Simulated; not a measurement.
Starting structure for the (210) (indexed on the two-atom tetragonal cell) surface of TiAl in its 1x1 cell (cut with top plane Al, bottom plane Ti), outermost plane spacing 0.63 Å in the ideal cut.

```yaml
crystal:
  lattice:
    - [4.06718, 0.00000, 0.00000]
    - [0.00000, 6.31800, 0.00000]
    - [0.00000, 0.00000, 27.00000]
  atoms:
    - { symbol: Ti, position: [0.50000, 0.30000, 0.30110] }
    - { symbol: Al, position: [0.00000, 0.60000, 0.32450] }
    - { symbol: Ti, position: [0.50000, 0.90000, 0.34790] }
    - { symbol: Al, position: [0.00000, 0.20000, 0.37130] }
    - { symbol: Ti, position: [0.50000, 0.50000, 0.39470] }
    - { symbol: Al, position: [0.00000, 0.80000, 0.41810] }
    - { symbol: Ti, position: [0.50000, 0.10000, 0.44150] }
    - { symbol: Al, position: [0.00000, 0.40000, 0.46490] }
    - { symbol: Ti, position: [0.50000, 0.70000, 0.48830] }
    - { symbol: Al, position: [0.00000, 0.00000, 0.51170] }
    - { symbol: Ti, position: [0.50000, 0.30000, 0.53510] }
    - { symbol: Al, position: [0.00000, 0.60000, 0.55850] }
    - { symbol: Ti, position: [0.50000, 0.90000, 0.58190] }
    - { symbol: Al, position: [0.00000, 0.20000, 0.60530] }
    - { symbol: Ti, position: [0.50000, 0.50000, 0.62870] }
    - { symbol: Al, position: [0.00000, 0.80000, 0.65210] }
    - { symbol: Ti, position: [0.50000, 0.10000, 0.67550] }
    - { symbol: Al, position: [0.00000, 0.40000, 0.69890] }
```

All values below come from PBE (plane waves to 420 eV, PAW).

Slab: 18 atoms, Al9Ti9, 10.7 Å thick at the start; k 9x6x1, smearing 0.1 eV, dipole-corrected; all atoms relaxed; start symmetry kept, larger cells not searched; no spin, no spin-orbit, no U.

Task: Which atoms move most when this structure relaxes, how far, and what energy is gained?

Result: the energy falls by 0.24 eV. Moves over a fifth of the largest (Å, atoms counted from 1):

| atom | Δx | Δy | Δz |
|---|---|---|---|
| Ti1 | 0.00 | 0.20 | 0.19 |
| Al18 | 0.00 | -0.15 | -0.12 |
| Ti17 | 0.00 | -0.07 | -0.10 |
| Al4 | 0.00 | 0.00 | -0.06 |
| Ti5 | 0.00 | 0.04 | 0.05 |
| Ti15 | 0.00 | 0.00 | 0.06 |

Path of the relaxation:

```json
[
 {"step": "1", "E − E_final (eV)": "0.244", "largest force component (eV/Å)": "0.983"},
 {"step": "2", "E − E_final (eV)": "0.031", "largest force component (eV/Å)": "0.217"},
 {"step": "3", "E − E_final (eV)": "0.002", "largest force component (eV/Å)": "0.055"},
 {"step": "4", "E − E_final (eV)": "0.000", "largest force component (eV/Å)": "0.019"}
]
```
